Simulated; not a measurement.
One electron is added to a 40-atom supercell of BaTiO$_{3}$ (Pm-3m) at the PBE lattice constants (nearest periodic image 8.0 Å away), Γ point only, in the program (plane waves, PAW). It is computed spread over the relaxed neutral cell, and relaxed from a start on Ti (neighbours pushed out by 0.15 Å). No finite-size correction and no spin-orbit coupling are applied, the total moment is held at 1 μB, one start was tried, and the states were not tested for lower ones. Relaxed at Γ alone from a small rattle, the neutral cell itself moves up to 0.22 Å off the symmetric positions, so the space group names its start. This phase of the host is taken as given and need not be the one found at ambient conditions. The HSE06 run is left out, since the program doubted its electronic state. Energies are left out: the host lattice itself appears to rearrange in the relaxation, so they would not be trapping energies.

### Question
Predict for PBE, r2SCAN whether the electron stays self-trapped from this start, with the largest site moment.

### Answer
PBE: the carrier spreads out and no small polaron survives. r2SCAN: the carrier spreads out and no small polaron survives.

| functional | E(relaxed) − E(spread) (eV) | largest site moment (μB) | sites sharing the spin | largest ionic move (Å) |
|---|---|---|---|---|
| PBE | - | 0.15 (Ti) | 5.9 | 0.10 |
| r2SCAN | - | 0.17 (Ti) | 6.2 | 0.19 |

Processor time of the three steps on one machine, over the cheapest level (rough): PBE 1.0, r2SCAN 3.

The program is a quantum-chemistry and plane-wave code.
